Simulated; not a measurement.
Time series of an NVE run of Li3OCl (antiperovskite; a metastable compound), cell Li24Cl8O8, started from the crystal [in the run: it stayed crystalline; density 1.96 g/cm³, volume +2 % from the start crystal's]. Calculation: r2SCAN (plane waves, PAW). Free energies are counted from the first row's. On the run's last frame a denser k-mesh moved the forces by 0.027 eV/Å rms, the static pressure by -0.68 GPa and the free energy by -21 meV/atom, which is about how far such values are converged.

```json
[
 {"t (fs)": "0.0", "F − F0 (eV)": "0.000", "E_kin (eV)": "2.442", "P (GPa)": "-0.68", "gap at the supercell's Γ (eV)": "4.77"},
 {"t (fs)": "73.5", "F − F0 (eV)": "-0.344", "E_kin (eV)": "2.786", "P (GPa)": "-0.84", "gap at the supercell's Γ (eV)": "4.99"},
 {"t (fs)": "147.0", "F − F0 (eV)": "-0.831", "E_kin (eV)": "3.271", "P (GPa)": "-0.92", "gap at the supercell's Γ (eV)": "5.11"},
 {"t (fs)": "220.5", "F − F0 (eV)": "-0.242", "E_kin (eV)": "2.684", "P (GPa)": "-0.91", "gap at the supercell's Γ (eV)": "4.66"},
 {"t (fs)": "294.0", "F − F0 (eV)": "0.151", "E_kin (eV)": "2.292", "P (GPa)": "-0.34", "gap at the supercell's Γ (eV)": "4.83"},
 {"t (fs)": "367.5", "F − F0 (eV)": "0.235", "E_kin (eV)": "2.208", "P (GPa)": "-0.34", "gap at the supercell's Γ (eV)": "4.78"},
 {"t (fs)": "441.0", "F − F0 (eV)": "0.130", "E_kin (eV)": "2.313", "P (GPa)": "-0.44", "gap at the supercell's Γ (eV)": "4.88"},
 {"t (fs)": "514.5", "F − F0 (eV)": "-0.174", "E_kin (eV)": "2.616", "P (GPa)": "-0.69", "gap at the supercell's Γ (eV)": "4.94"},
 {"t (fs)": "588.0", "F − F0 (eV)": "-0.117", "E_kin (eV)": "2.559", "P (GPa)": "-0.32", "gap at the supercell's Γ (eV)": "4.85"},
 {"t (fs)": "661.5", "F − F0 (eV)": "-0.181", "E_kin (eV)": "2.624", "P (GPa)": "-0.62", "gap at the supercell's Γ (eV)": "4.86"},
 {"t (fs)": "735.0", "F − F0 (eV)": "-0.126", "E_kin (eV)": "2.568", "P (GPa)": "-0.21", "gap at the supercell's Γ (eV)": "4.97"},
 {"t (fs)": "808.5", "F − F0 (eV)": "-0.119", "E_kin (eV)": "2.561", "P (GPa)": "-0.39", "gap at the supercell's Γ (eV)": "4.89"},
 {"t (fs)": "882.0", "F − F0 (eV)": "-0.007", "E_kin (eV)": "2.449", "P (GPa)": "-0.58", "gap at the supercell's Γ (eV)": "4.78"},
 {"t (fs)": "955.5", "F − F0 (eV)": "-0.375", "E_kin (eV)": "2.818", "P (GPa)": "-0.63", "gap at the supercell's Γ (eV)": "5.04"},
 {"t (fs)": "1029.0", "F − F0 (eV)": "-0.305", "E_kin (eV)": "2.748", "P (GPa)": "-0.91", "gap at the supercell's Γ (eV)": "4.92"},
 {"t (fs)": "1102.5", "F − F0 (eV)": "-0.523", "E_kin (eV)": "2.965", "P (GPa)": "-0.44", "gap at the supercell's Γ (eV)": "4.94"},
 {"t (fs)": "1176.0", "F − F0 (eV)": "0.000", "E_kin (eV)": "2.443", "P (GPa)": "0.03", "gap at the supercell's Γ (eV)": "4.94"},
 {"t (fs)": "1249.5", "F − F0 (eV)": "-0.046", "E_kin (eV)": "2.490", "P (GPa)": "-0.50", "gap at the supercell's Γ (eV)": "4.92"},
 {"t (fs)": "1323.0", "F − F0 (eV)": "0.278", "E_kin (eV)": "2.165", "P (GPa)": "-0.36", "gap at the supercell's Γ (eV)": "4.94"},
 {"t (fs)": "1396.5", "F − F0 (eV)": "0.151", "E_kin (eV)": "2.294", "P (GPa)": "-0.65", "gap at the supercell's Γ (eV)": "5.01"},
 {"t (fs)": "1470.0", "F − F0 (eV)": "0.032", "E_kin (eV)": "2.412", "P (GPa)": "-0.36", "gap at the supercell's Γ (eV)": "4.90"},
 {"t (fs)": "1543.5", "F − F0 (eV)": "-0.357", "E_kin (eV)": "2.801", "P (GPa)": "-0.31", "gap at the supercell's Γ (eV)": "5.02"},
 {"t (fs)": "1617.0", "F − F0 (eV)": "0.037", "E_kin (eV)": "2.407", "P (GPa)": "-0.20", "gap at the supercell's Γ (eV)": "4.99"},
 {"t (fs)": "1690.5", "F − F0 (eV)": "0.048", "E_kin (eV)": "2.396", "P (GPa)": "-0.42", "gap at the supercell's Γ (eV)": "4.89"},
 {"t (fs)": "1764.0", "F − F0 (eV)": "-0.571", "E_kin (eV)": "3.014", "P (GPa)": "-0.72", "gap at the supercell's Γ (eV)": "5.07"},
 {"t (fs)": "1837.5", "F − F0 (eV)": "-0.159", "E_kin (eV)": "2.604", "P (GPa)": "-0.50", "gap at the supercell's Γ (eV)": "4.87"},
 {"t (fs)": "1911.0", "F − F0 (eV)": "-0.573", "E_kin (eV)": "3.016", "P (GPa)": "-0.32", "gap at the supercell's Γ (eV)": "4.95"},
 {"t (fs)": "1984.5", "F − F0 (eV)": "0.154", "E_kin (eV)": "2.291", "P (GPa)": "0.06", "gap at the supercell's Γ (eV)": "4.96"},
 {"t (fs)": "2058.0", "F − F0 (eV)": "-0.329", "E_kin (eV)": "2.771", "P (GPa)": "-0.42", "gap at the supercell's Γ (eV)": "5.11"},
 {"t (fs)": "2131.5", "F − F0 (eV)": "-0.350", "E_kin (eV)": "2.792", "P (GPa)": "-0.45", "gap at the supercell's Γ (eV)": "5.02"},
 {"t (fs)": "2205.0", "F − F0 (eV)": "0.060", "E_kin (eV)": "2.384", "P (GPa)": "-0.56", "gap at the supercell's Γ (eV)": "4.82"}
]
```

Estimate the mean temperature and pressure of the run and judge its energy conservation.

With 3N − 3 = 117 degrees of freedom, T = 2⟨E_kin⟩/((3N − 3)k_B) = 511 ± 2 K over all steps; mean pressure -0.45 ± 0.04 GPa; F + E_kin drifts by 0.02 meV/atom per ps, negligible against the kinetic energy. The gap at the supercell's Γ point averages 4.91 eV.
